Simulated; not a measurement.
TiO2: point defects

The parent structure is a 12-atom supercell of TiO2 in the anatase structure (space group I4_1/amd, No. 141; a = 3.799 Å, c = 9.701 Å) at its relaxed geometry.

One neutral defect a cell, atoms relaxed at fixed cell.

Level of theory: PBE (PAW; 420 eV plane waves; no SOC).

| change | largest displacement of a host atom from its site in the perfect cell | pressure |
|---|---|---|
| perfect supercell | – | 0.0 GPa |
| C on a O site | … | … |
| Te on a O site, symmetric start | 0.56 Å | 30.3 GPa |
| S on a O site, symmetric start | 0.29 Å | 16.9 GPa |
| Ti interstitial (started 1.82 Å from the nearest host atom) | 0.38 Å | 12.0 GPa |
| Ti vacancy, symmetric start | 0.56 Å | 2.7 GPa |

Problem. Complete the table.

Solution. 
- C on a O site, largest displacement of a host atom from its site in the perfect cell: 0.24 Å
- C on a O site, pressure: 6.7 GPa

The magnetic state is the one reached from the starting moments; the real material's order can differ, and small cells can't hold many antiferromagnetic ones. In so small a cell the defect repeats every few ångströms: this is an ordered compound, not a dilute defect. The mesh was chosen for an insulator and is coarse for the gapless case. Defects with a symmetric start kept the site's symmetry and may sit on a saddle; the others started slightly shaken. Seeded moments were not kept for Te on a O site, S on a O site and Ti interstitial (started 1.82 Å from the nearest host atom). No Hubbard U is applied, and correlation can decide whether such a compound is a metal. Spin-polarised in the final run: C on a O site, Te on a O site, S on a O site, Ti interstitial (started 1.82 Å from the nearest host atom) and Ti vacancy; the other runs are not.
